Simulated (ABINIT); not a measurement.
## Several settings converged on FeAl (P4mm, 2 atoms in the cell)

```
FeAl
1.0
    2.91873     0.00000     0.00000
    0.00000     2.91873     0.00000
    0.00000     0.00000     2.91873
Al Fe
1 1
Direct
  0.50000   0.50000   0.51713
  0.00000   0.00000   0.00000
```

Base method: LDA (PW92), norm-conserving pseudopotentials (PseudoDojo nc-sr-04 LDA standard) (plane waves; ABINIT).

Base settings: pseudos = [Al.upf, Fe.upf]; ecut = 1225 eV; occopt = 3; tsmear = 0.00367493 Ha; ngkpt = 5 5 5; nshiftk = 1; shiftk = 0 0 0; potentials = PseudoDojo nc-sr-04 LDA standard; nband = 15; kptopt = 1.

The count of work is k-points × plane waves × bands × iterations; it is no time. 

**Shifted k-point meshes**

In this ladder: shiftk = 0.5 0.5 0.5.

Only quantities that move along the ladder and can be compared are tabulated.

| ngkpt | free energy less the last step's (meV/atom) | pressure (GPa) | largest difference of a force vector from the last step's (eV/Å) | count of work / last |
|---|---|---|---|---|
| 2 2 2 | -60.34 | -22.47 | 0.046 | 0.0034 |
| 4 4 4 | 60.31 | -16.84 | 0.001 | 0.019 |
| 6 6 6 | 5.98 | -18.28 | 0.001 | 0.062 |
| 8 8 8 | -3.20 | -18.52 | 0.001 | 0.13 |
| 10 10 10 | -0.19 | -18.42 | 0.000 | 0.26 |
| 12 12 12 | 1.01 | -18.38 | 0.000 | 0.44 |
| 16 16 16 | 0.00 | -18.43 | 0.000 | 1.0 |

Coarsest ngkpt that holds the pressure within 0.2 GPa of the last step, with all finer ones: 6 6 6, at 0.062 of the last step's count of work; the step before is off by 1.6 GPa.

Coarsest ngkpt that holds the forces within 0.02 eV/Å of the last step, with all finer ones: 4 4 4, at 0.019 of the last step's count of work; the step before is off by 0.046 eV/Å.

Coarsest ngkpt that holds the free energy within 5 meV/atom of the last step, with all finer ones: 8 8 8, at 0.13 of the last step's count of work; the step before is off by 6.0 meV/atom.

**The width of Fermi-Dirac smearing**

In this ladder: ngkpt = 8 8 8.

Narrow widths need finer meshes than wide ones, so the last steps can hold mesh noise.

Only quantities that move along the ladder and can be compared are tabulated; pressure and forces are left out, as mesh noise rules them at narrow widths.

| tsmear | free energy less the last step's (meV/atom) |
|---|---|
| 0.0367493 Ha | -1528.20 |
| 0.0183747 Ha | -446.01 |
| 0.0110248 Ha | -168.94 |
| 0.00367493 Ha | 0.00 |

Widest tsmear that holds the free energy within 5 meV/atom: not settled: the last two steps still differ by 170 meV/atom, over half the tolerance, so the ladder does not show it.

**The setting tolerance**

The mesh stays at the base's, so the ladder's end is converged at best in this setting alone.

Only quantities that move along the ladder and can be compared are tabulated.

```csv
toldfe,pressure (GPa)
0.0001 Ha,-17.65
1e-06 Ha,-17.74
1e-08 Ha,-17.74
1e-09 Ha,-17.74
```

Coarsest toldfe that holds the pressure within 0.05 GPa of the last step, with all finer ones: 1e-06 Ha; the step before is off by 0.09 GPa.

On the base run: the starting cell has typed, rounded lattice constants, without a prior relaxation at this level. Its lattice was rescaled by up to half a per cent. One atom was moved a little off its site on purpose. Spin polarisation is off. In the base run, with a pressure of about -18 GPa the cell is away from its equilibrium volume at this level. Without a gap this mesh is coarse (it stands for a supercell whose shortest vector is 15 Å).

Left out of this page: 4 runs of the series outside the window shown, repeating another row's setting, or not comparable.
